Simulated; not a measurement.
Input and output of a self-consistent single point for CoPd3 (P4mm, 4 atoms in the cell) (unnamed code).

Level of theory: PBEsol, default PAW files made with PBE (plane waves; the unnamed code).

```xyz
4
Lattice="3.8388 0.0000 0.0000 0.0000 3.8388 0.0000 0.0000 0.0000 3.8388" Properties=species:S:1:pos:R:3 pbc="T T T"
Co     0.0000     0.0000     0.0500
Pd     0.0000     1.9194     1.9194
Pd     1.9194     0.0000     1.9194
Pd     1.9194     1.9194     0.0000
```
Moments meant for the start (each program seeds them in its own way; μB, in the order of the atoms Co Pd Pd Pd): 3.0 1.0 1.0 1.0.

Reference input (self-consistent single point, DFT, PBEsol, plane waves, default PAW files made with PBE): basis.ecutwfc = 420 eV; kpoints.mp_grid.grid = 9 9 9; hamiltonian.xc = pbesol; hamiltonian.pseudopotentials = {kind: paw} (the program's default PAW files); magnetization.spin_polarized = true; scf.occupations.method = fermi_dirac; scf.occupations.width = 0.1 eV. This run's input differs from it in these lines:

Unnamed-code input:
```diff
@@ -14,3 +14,3 @@
 kpoints:
-  mp_grid: { grid: [9, 9, 9] }
+  mp_grid: { grid: [6, 6, 6] }
 hamiltonian:
```

Log, with long lists cut:

```
SCF iter   1: F=—  HF=-25816.942165 eV  |F-HF|=—  |Δ(HF+E_count)|=         —  Δρ=1.59e-1 (↑1.34e-1 ↓1.59e-1)  dr2=4.04e1  dr2_m=4.25e0  M=3.038 μB ∫|m|=3.133 μB  β_m=0.30  ethr=3.10e-3  ⟨swp⟩=6.0  Hψ=14020  notcnv=0  defer=48
Mixer restart at iter 1: flushing history
all-band conjugate gradients solve this SCF's bands
preconditioner: auto → Kerker (q_TF=auto, 2.834 Å⁻¹)
   [... lines left out ...]
SCF iter  13: F=—  HF=-25812.753069 eV  |F-HF|=—  |Δ(HF+E_count)|=   2.78e-8  Δρ=4.90e-6 (↑2.03e-6 ↓4.90e-6)  dr2=1.87e-8  dr2_m=3.09e-9  M=2.806 μB ∫|m|=3.053 μB  β_m=0.95  ethr=3.52e-10  ⟨swp⟩=2.1  Hψ=4949  notcnv=0  defer=229
SCF iter  14: F=-25812.753069 eV  HF=-25812.753069 eV  |F-HF|=6.83e-8  |Δ(HF+E_count)|=   3.10e-9  Δρ=1.05e-5 (↑1.88e-6 ↓1.05e-5)  dr2=7.99e-8  dr2_m=1.08e-8  M=2.806 μB ∫|m|=3.053 μB  ethr=2.64e-11  ⟨swp⟩=8.2  Hψ=15350  notcnv=0
SCF 1 converged in 14 iterations: F = -25812.753069 eV  dr2 = 7.99e-8
Magnetization: 2.8058 μB (36.9029 up, 34.0971 down)
Absolute magnetization: 3.0526 μB (∫|ρ↑−ρ↓|, with the PAW one-centre terms)
Spin contamination: 0.1051 ħ² per cell (⟨S²⟩ above its minimum at these occupations)
Per-site moments (μB) at R_I (Å): [(2.0345119212765583, 1.1052243832545792), (0.2935268592368138, 1.1052243832545792), (0.2935268592368143, 1.1052243832545792), (0.2917728307525575, 1.1197125196514375)]
Free energy (F): -25812.753069 eV
Internal energy: -25812.533891 eV  (E = F + TS)
E sigma→0 (E₀):  -25812.643480 eV
Entropy (-TS):   -0.219178 eV (-54.795 meV/atom)
Fermi energy:    19.107482 eV
--- Forces (eV/Å), atoms counted from 1 ---
  atom   1  Co     0.00000000     0.00000000    -0.21851414
  atom   2  Pd    -0.00000000     0.00000000     0.09573934
   [... lines left out ...]
  atom   4  Pd     0.00000000     0.00000000     0.02702603
--- Stress (GPa, compression-positive) ---
       -5.381834       0.000000       0.000000
        0.000000      -5.381834       0.000000
        0.000000       0.000000      -5.351364
  P = ⅓ Tr σ = -5.3717 GPa (-53.717 kbar)
  The stress holds the Pulay correction. Without it, at fixed plane waves, as pw.x and ABINIT print it: P = -5.4407 GPa
```

The run converged in 14 iterations. Against the reference run the free energy goes up by 3.8 meV/atom, the pressure hardly changes (-5.28 to -5.37 GPa), the largest force hardly changes (0.217 to 0.219 eV/Å) and the size of the net moment goes from 0.76 to 0.70 μB/atom.

The starting cell comes from a database of computed structures (which also holds hypothetical and non-ambient phases and stackings), without a prior relaxation at this level. Its lattice was rescaled by up to half a per cent. One atom was moved a little off its site on purpose. With one Co atom in the cell, the Co moments can only be parallel to one another; the Pd atoms carry small moments parallel to them. With a pressure of about -5 GPa the cell is away from its equilibrium volume at this level. The unnamed code's pressure includes its estimate of the finite-basis (Pulay) stress.

Cost on one core of a shared machine: roughly 40 s.
